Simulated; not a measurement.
H on the 1x1 (101) (indexed on the two-atom tetragonal cell) surface of TiAl (cut with top plane Al + Ti), one in a 2x1 cell, energies for each (28.0 Å²). Energies are against ½ H2(g), without zero-point or thermal terms; each row is named by its start.

Level of theory: PBE (plane waves to 420 eV, PAW).

### Question
Which site binds most strongly?
(A) hollow Al-Ti-Ti over Al at depth 2.4 Å
(B) hollow Al-Ti-Ti over Al at depth 4.7 Å

### Answer
B, hollow Al-Ti-Ti over Al at depth 4.7 Å. Adsorption energies: hollow Al-Ti-Ti over Al at depth 4.7 Å -0.91 eV; hollow Al-Ti-Ti over Al at depth 2.4 Å -0.82 eV.
